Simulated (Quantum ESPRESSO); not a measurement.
## Worked example: self-consistent single point of Tl (P6_3/mmc, 4 atoms in the cell) in Quantum ESPRESSO

Computed with PBE, GBRV 1.5 ultrasoft (PBE) pseudopotentials (plane waves; Quantum ESPRESSO).

The input file:

```fortran
&control
    calculation = 'scf',
    prefix = 'pwscf',
    outdir = './tmp',
    pseudo_dir = './',
    verbosity = 'high',
    tprnfor = .true.,
    tstress = .true.,
/
&system
    ibrav = 0,
    nat = 4,
    ntyp = 1,
    ecutwfc = 40,
    ecutrho = 200,
    occupations = 'smearing',
    smearing = 'fd',
    degauss = 0.0073499,
/
&electrons
    conv_thr = 1.0e-11,
/
ATOMIC_SPECIES
Tl   204.3800  tl_pbe_v1.2.uspp.F.UPF
ATOMIC_POSITIONS crystal
Tl    0.000000000    0.000000000    0.000000000
Tl    0.000000000    0.000000000    0.500000000
Tl    0.333333333    0.666666667    0.250000000
Tl    0.666666667    0.333333333    0.750000000
K_POINTS automatic
9 9 3  0 0 0
CELL_PARAMETERS angstrom
   3.516007857     0.000000000     0.000000000
  -1.758003928     3.044952124     0.000000000
   0.000000000     0.000000000    11.289258000
```

The program printed (abridged):

```
     Message from routine setup:
     using ibrav=0 with symmetry is DISCOURAGED, use correct ibrav instead
     G-vector sticks info
     --------------------
     sticks:   dense  smooth     PW     G-vecs:    dense   smooth      PW
     Sum         595     499    151                38851    27955    4697

     bravais-lattice index     =            0
     lattice parameter (alat)  =       6.6443  a.u.
     unit-cell volume          =     815.6283 (a.u.)^3
     number of atoms/cell      =            4
     number of atomic types    =            1
     number of electrons       =        52.00
     number of Kohn-Sham states=           31
     kinetic-energy cutoff     =      40.0000  Ry
     charge density cutoff     =     200.0000  Ry
     scf convergence threshold =      1.0E-11
     mixing beta               =       0.7000
     number of iterations used =            8  plain     mixing
     Exchange-correlation= SLA  PW   PBE  PBE
                           (   1   4   3   4   0   0   0)

     crystal axes: (cart. coord. in units of alat)
               a(1) = (   1.000000   0.000000   0.000000 )
               a(2) = (  -0.500000   0.866025   0.000000 )
               a(3) = (   0.000000   0.000000   3.210817 )

     reciprocal axes: (cart. coord. in units 2 pi/alat)
               b(1) = (  1.000000  0.577350 -0.000000 )
               b(2) = (  0.000000  1.154701  0.000000 )
               b(3) = (  0.000000 -0.000000  0.311447 )

     ./tl_pbe_v1.2.uspp.F.UPF
     Pseudo is Ultrasoft + core correction, Zval = 13.0
     Using radial grid of  899 points,  6 beta functions with:
     Q(r) pseudized with  6 coefficients,  rinner =    1.100   1.100   1.100
                                                       1.100   1.100

     atomic species   valence    mass     pseudopotential
     Tl               13.00   204.38000     Tl( 1.00)

     24 Sym. Ops., with inversion, found (12 have fractional translation)
   [... lines left out ...]
         3        Tl     tau(   3) = (  -0.0000000   0.5773503   0.8027043  )
         4        Tl     tau(   4) = (   0.5000000   0.2886751   2.4081128  )

   Crystallographic axes

     site n.     atom                  positions (cryst. coord.)
         1        Tl     tau(   1) = (  0.0000000  0.0000000  0.0000000  )
         2        Tl     tau(   2) = (  0.0000000  0.0000000  0.5000000  )
         3        Tl     tau(   3) = (  0.3333333  0.6666667  0.2500000  )
         4        Tl     tau(   4) = (  0.6666667  0.3333333  0.7500000  )

     number of k points=    24  Fermi-Dirac smearing, width (Ry)=  0.0073
                       cart. coord. in units 2pi/alat
        k(    1) = (   0.0000000   0.0000000   0.0000000), wk =   0.0082305
        k(    2) = (   0.0000000   0.0000000   0.1038157), wk =   0.0164609
        k(    3) = (   0.0000000   0.1283001   0.0000000), wk =   0.0493827
   [... 21 lines left out ...]

     Dense  grid:    38851 G-vectors     FFT dimensions: (  30,  30, 100)

     Smooth grid:    27955 G-vectors     FFT dimensions: (  27,  27,  90)

     Initial potential from superposition of free atoms

     starting charge      51.9805, renormalised to      52.0000

     negative rho (up, down):  2.107E-01 0.000E+00
     Self-consistent Calculation

     iteration #  1     ecut=    40.00 Ry     beta= 0.70
     Davidson diagonalization with overlap

---- Real-time Memory Report at c_bands before calling an iterative solver
           162 MiB given to the printing process from OS
            70 MiB allocation reported by mallinfo(arena+hblkhd)
------------------
     ethr =  1.00E-02,  avg # of iterations =  2.1

     Threshold (ethr) on eigenvalues was too large:
     Diagonalizing with lowered threshold

     Davidson diagonalization with overlap

---- Real-time Memory Report at c_bands before calling an iterative solver
           212 MiB given to the printing process from OS
            79 MiB allocation reported by mallinfo(arena+hblkhd)
------------------
     ethr =  3.62E-05,  avg # of iterations =  7.0

     negative rho (up, down):  2.123E-01 0.000E+00

     total energy              =    -579.84678111 Ry
     estimated scf accuracy    <       0.02011934 Ry

     iteration #  2     ecut=    40.00 Ry     beta= 0.70
     Davidson diagonalization with overlap

   [... lines left out ...]
     estimated scf accuracy    <       0.00023556 Ry

   [... 8 blocks of this kind left out ...]

     iteration # 12     ecut=    40.00 Ry     beta= 0.70
     Davidson diagonalization with overlap

---- Real-time Memory Report at c_bands before calling an iterative solver
           224 MiB given to the printing process from OS
            91 MiB allocation reported by mallinfo(arena+hblkhd)
------------------
     ethr =  1.00E-13,  avg # of iterations =  4.5

     negative rho (up, down):  2.150E-01 0.000E+00

     total energy              =    -579.85377130 Ry
     estimated scf accuracy    <          1.2E-11 Ry

     iteration # 13     ecut=    40.00 Ry     beta= 0.70
     Davidson diagonalization with overlap

---- Real-time Memory Report at c_bands before calling an iterative solver
           224 MiB given to the printing process from OS
            91 MiB allocation reported by mallinfo(arena+hblkhd)
------------------
     ethr =  1.00E-13,  avg # of iterations =  1.1

     negative rho (up, down):  2.150E-01 0.000E+00
     End of self-consistent calculation

          k = 0.0000 0.0000 0.0000 (  3523 PWs)   bands (ev):

    -1.7403  -1.6442  -1.6175  -1.5962  -1.5962  -1.5689  -1.5689  -1.5612
    -1.5292  -1.5292  -1.5045  -1.5045  -1.3980  -1.3980  -1.2822  -1.2822
    -1.2509  -1.2509  -1.1272  -1.1272   0.2761   1.6089   1.6315   4.7788
     7.3242  13.0656  13.0801  17.6139  17.6139  18.5295  18.5306

     occupation numbers
     1.0000   1.0000   1.0000   1.0000   1.0000   1.0000   1.0000   1.0000
     1.0000   1.0000   1.0000   1.0000   1.0000   1.0000   1.0000   1.0000
     1.0000   1.0000   1.0000   1.0000   1.0000   1.0000   1.0000   1.0000
     1.0000   0.0000   0.0000   0.0000   0.0000   0.0000   0.0000

          k = 0.0000 0.0000 0.1038 (  3511 PWs)   bands (ev):

    -1.7244  -1.6838  -1.5857  -1.5824  -1.5824  -1.5656  -1.5611  -1.5611
    -1.5437  -1.5437  -1.5252  -1.5252  -1.3720  -1.3720  -1.3247  -1.3247
    -1.2002  -1.2002  -1.1478  -1.1478   0.4207   0.8652   2.6688   3.9227
     8.4711  10.5935  15.7762  17.7312  17.7312  18.0613  18.0613

     occupation numbers
     1.0000   1.0000   1.0000   1.0000   1.0000   1.0000   1.0000   1.0000
     1.0000   1.0000   1.0000   1.0000   1.0000   1.0000   1.0000   1.0000
     1.0000   1.0000   1.0000   1.0000   1.0000   1.0000   1.0000   1.0000
     1.0000   0.0015   0.0000   0.0000   0.0000   0.0000   0.0000

   [... 22 blocks of this kind left out ...]

     the Fermi energy is     9.9401 ev

!    total energy              =    -579.85377130 Ry
     estimated scf accuracy    <          2.4E-12 Ry
     smearing contrib. (-TS)   =      -0.00633271 Ry
     internal energy E=F+TS    =    -579.84743859 Ry

     The total energy is F=E-TS. E is the sum of the following terms:
     one-electron contribution =     -86.88285500 Ry
     hartree contribution      =      87.08923802 Ry
     xc contribution           =    -248.35180480 Ry
     ewald contribution        =    -331.70201680 Ry

     convergence has been achieved in  13 iterations

     negative rho (up, down):  2.150E-01 0.000E+00

     Forces acting on atoms (cartesian axes, Ry/au):

     atom    1 type  1   force =     0.00000000   -0.00000000    0.00000000
   [... zero for the other atoms too ...]

     Total force =     0.000000     Total SCF correction =     0.000000

     negative rho (up, down):  2.150E-01 0.000E+00
          total   stress  (Ry/bohr**3)                   (kbar)     P=       -4.79
  -0.00003174   0.00000000  -0.00000000           -4.67        0.00       -0.00
   0.00000000  -0.00003174   0.00000000            0.00       -4.67        0.00
   0.00000000   0.00000000  -0.00003425            0.00        0.00       -5.04

   JOB DONE.
```

The run converged in 13 iterations.

The starting cell comes from a database of computed structures (which also holds hypothetical and non-ambient phases and stackings), without a prior relaxation at this level. Its lattice was rescaled by a random factor within 2.5 % of one.

Cost on one core of a shared machine: roughly 50 s.
